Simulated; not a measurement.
Subject: the formation energy of MoSe2 (P6₃/mmc) from the elements. Reaction: 2 Se (P3₁21) + Mo (bcc) → MoSe2 (P6₃/mmc). The sign is products less reactants. The value is per atom of the solid.

MoSe2 (P6₃/mmc), 6 atoms in the cell; spin state with PBE: run without spin, k-point mesh 12×12×4 on the run's own vectors.
Space group P6₃/mmc (No. 194); a = b = 3.277 Å, c = 12.725 Å, α = β = 90.00°, γ = 120.00°

```
atom  site  symmetry       x       y       z
----  ----  --------  ------  ------  ------
Mo      2c      -6m2  0.3333  0.6667  0.2500
Se      4f       3m.  0.6667  0.3333  0.1185
```

Se (P3₁21), 3 atoms in the cell, k-point mesh 12×12×8 on the run's own vectors. Conventional cell: a = 4.066 Å, b = 4.066 Å, c = 5.131 Å, α = 90.00°, β = 90.00°, γ = 120.00°.

Mo (bcc, Im-3m), 1 atom in the cell; spin state with PBE: run without spin, k-point mesh 26×26×26 on the run's own vectors. Conventional cell: a = 3.131 Å, b = 3.131 Å, c = 3.131 Å, α = 90.00°, β = 90.00°, γ = 90.00°.

Plane-wave PAW calculations with the program, its default PAW set, cutoff 420 eV, 500 eV for r2SCAN. The structures are at rest with PBE+D3(BJ); other levels are single points on them. HSE06 runs on coarser k-point meshes, mended by the PBE difference between the two meshes. Some cells are metallic or hold partly filled levels, where a hybrid on a coarse mesh is less sure. Neutral cells; Fermi-Dirac smearing of at most 0.10 eV in the solids, energies taken to zero width. The lattices are those relaxed with PBE+D3(BJ), so at other levels the solids can be strained, which adds to the spread. A dispersion term (D3(BJ), or D4 for r2SCAN) was computed beside these levels and is taken off wherever the name lacks it. Nuclei at rest; no vibrational terms. No structure search was made; lower ones may exist. No Hubbard U is applied.

Problem. What value does PBE give?

Solution. -0.68 eV/atom, for 2 Se (P3₁21) + Mo (bcc) → MoSe2 (P6₃/mmc).

Problem. What do the other levels give, and how wide is the spread?

Solution. 
```csv
Method,value (eV/atom),less PBE
PBE+D3(BJ),-0.68,0.00
r2SCAN+D4,-0.77,-0.09
HSE06,-0.78,-0.10
```

The levels span 0.10 eV/atom, from HSE06 (-0.78) to PBE (-0.68).
